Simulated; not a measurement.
The parent structure is ZnF$_{2}$ in the rutile structure (space group P4_2/mnm, No. 136; a = 4.7173 Å, c = 3.1285 Å). Axes: x, y, z lie along a, b, c of the conventional cell.

The values are results of PBEsol, no SOC, not measurements.

For the base:

```
Property   Result
--------  -------
Band gap  3.45 eV
```

Perturbation: uniaxial strain ε_xx = −1.20 %, all other strain components held at zero; the atoms relax in the strained cell.

What happens to the band gap and energy relative to the base?

The band gap stays 3.45 eV; the energy grows by 0.7 meV/atom.

Stability against distortions was not tested.
